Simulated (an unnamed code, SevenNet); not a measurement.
# NiTe₂ (P-3m1, No. 164, 3 atoms in the cell; start mp-2578): properties by level of theory

```
level (code)           lattice parameter a (Å)  c axis length (Å)
---------------------  -----------------------  -----------------
SevenNet-0                                 [?]              5.337
SevenNet-l3i5                            3.889                [?]
LDA (unnamed code)                               [?]              5.096
r²SCAN (unnamed code)                            [?]                [?]
r²SCAN+rVV10 (unnamed code)                    3.851              5.278
```

Fill in the missing entries.


- SevenNet-0, lattice parameter a (Å): 3.882
- SevenNet-l3i5, c axis length (Å): 5.285
- LDA (unnamed code), lattice parameter a (Å): 3.802
- r²SCAN (unnamed code), lattice parameter a (Å): 3.863
- r²SCAN (unnamed code), c axis length (Å): 5.418

Caveats: the relaxation could not lower the start's symmetry, so the cell can be a saddle point above a distorted one (SevenNet-0, SevenNet-l3i5, LDA, r²SCAN, r²SCAN+rVV10). The unnamed code's density-functional and Hartree–Fock values are scalar-relativistic unless marked +SOC, with PAW data made under PBE.

The crystal itself was run without spin with LDA, r²SCAN, r²SCAN+rVV10; a magnetic state was not tried in these runs.

The computed numbers hold no vibrational or temperature effects.

A start named mp-… is a Materials Project structure, which need not be a measured phase.
